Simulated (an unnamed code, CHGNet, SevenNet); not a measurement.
# How well does each level of theory give the elastic constant C44 of A15 Nb3Sn (cubic form, which distorts at low temperature)?

Reference value: 39.6 GPa (measured, 300 K, not corrected to a static lattice; as tabulated in Lu and Klein (1997), arXiv:cond-mat/9704251).

```csv
level (code),value (GPa),cell (Å³/atom),difference (%)
CHGNet 0.3.0 (CHGNet),13.0,18.95,-67
CHGNet-r²SCAN (CHGNet),12.6,18.85,-68
SevenNet-0 (SevenNet),48.2,18.95,+22
PBEsol (unnamed code),33.9,18.18,-14.4
```

The reference is not for a static lattice or low temperature, so close values are not ranked against it. Off by more than 25 % (a bound picked here): CHGNet 0.3.0 (-67 %), CHGNet-r²SCAN (-68 %).

The reference has no zero-point or thermal correction, while the calculations are for a static lattice, so the differences are not the levels' errors alone. A static lattice is as a rule stiffer than a warm one, but A15 Nb3Sn is an exception: its shear constants, C44 among them, soften on cooling towards the distortion.  PBEsol: symmetry holds this phase in the static calculation, where it need not be a minimum. Each level is taken at its own relaxed cell. The unnamed code's density-functional and Hartree–Fock values are scalar-relativistic unless marked +SOC, with PAW data made under PBE.

Machine-learned potentials (CHGNet 0.3.0, CHGNet-r²SCAN, SevenNet-0) are trained on DFT data, which may include these solids.

Differences are worked out from the printed values.

The unnamed code is a quantum-chemistry and plane-wave program.
